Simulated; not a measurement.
**One base run on a (101) slab of WS2 (cut from a parent of space group no. 194; 12 atoms in the cell) and variants with one or two settings moved**

```
CELL_PARAMETERS angstrom
      3.11162     0.00000     0.00000
     -1.55581    12.96550     0.00000
      0.00000     0.00000    21.19590
ATOMIC_POSITIONS crystal
  W  0.54761 0.09521 0.44698
  W  0.80120 0.60241 0.42577
  W  0.02601 0.05201 0.57424
  W  0.27961 0.55921 0.55303
  S  0.72930 0.45860 0.49531
  S  0.61951 0.23902 0.37743
  S  0.98290 0.96580 0.47410
  S  0.36591 0.73182 0.39864
  S  0.20770 0.41541 0.62257
  S  0.09791 0.19582 0.50469
  S  0.46130 0.92261 0.60136
  S  0.84431 0.68862 0.52590
```

Base run A: PBEsol, PAW files made with PBE, self-consistent single point.

Its settings: kpoints.mp_grid.grid = 8 8 1; hamiltonian.xc = pbesol; hamiltonian.pseudopotentials = {kind: paw} (the program's default PAW files); scf.occupations.method = methfessel_paxton; scf.occupations.width = 0.0147 Ry; efield.axis = 3; efield.dipole_correction = true.

The starting cell comes from a database of computed structures (which also holds hypothetical and non-ambient phases and stackings), without a prior relaxation at this level. The slab is cut from that crystal, and its faces are unrelaxed. Its lattice was rescaled in the plane by a random factor within 2.5 % of one. Spin polarisation is off. In the base run, forces exceed 1 eV/Å.

ΔF is the free energy per atom less that of run A. A dash stands where there is no value to compare (another energy zero or no entropy term, no result, no spin, no clean gap, or a mesh too coarse for one). Absolute energies have different zeros for different potentials, functionals, Hubbard and dispersion terms and are not compared across them.

Run A gave: largest force (eV/Å) 3.245; k-points 21; valence electrons 104.

Runs:
- B: vacuum of 8 angstrom (first run: 16 Å)
- C: scf.occupations.width: 0.0147 Ry → 0.0001 Ry
- D: 2 x 1 x 1 supercell, mesh divided to match; kpoints.mp_grid.grid: 8 8 1 → 4 8 1
- E: scf.convergence.dr2_threshold: default (1e-07 eV) → 1e-05 eV
- F: kpoints.mp_grid.grid: 8 8 1 → 2 2 1
- G: hamiltonian.hubbard.sites: default → [{species: W, l: d, u_eff: 2.0}] eV; hamiltonian.hubbard.projectors: default → ortho-atomic [PBEsol+U]
- H: hamiltonian.xc: pbesol → pbe [PBE]
- I: scf.mixing.algorithm: default (the program chose MSR1) → anderson
- J: scf.mixing.algorithm: default (the program chose MSR1) → broyden; scf.mixing.beta: default → 0.3
- K: crystal.periodic: default → 1 1 0

### Question
What does run G change against A?

### Answer
The largest force goes from 3.245 to 3.233 eV/Å.

### Question
What does run H change against A?

### Answer
The largest force goes from 3.245 to 3.138 eV/Å.

```
run  ΔF (meV/atom)  largest force (eV/Å)  k-points  valence electrons
---  -------------  --------------------  --------  -----------------
A             0.00                 3.245        21                104
B            -0.08                 3.248        21                104
C              2.1                 3.244        21                104
D             0.00                 3.245        18                208
E             0.00                 3.245        21                104
F            136.1                 3.071         3                104
G                –                 3.233        21                104
H                –                 3.138        21                104
I             0.00                 3.245        21                104
J             0.00                 3.245        21                104
K             0.00                 3.245        21                104
```

Keys are those of the program.
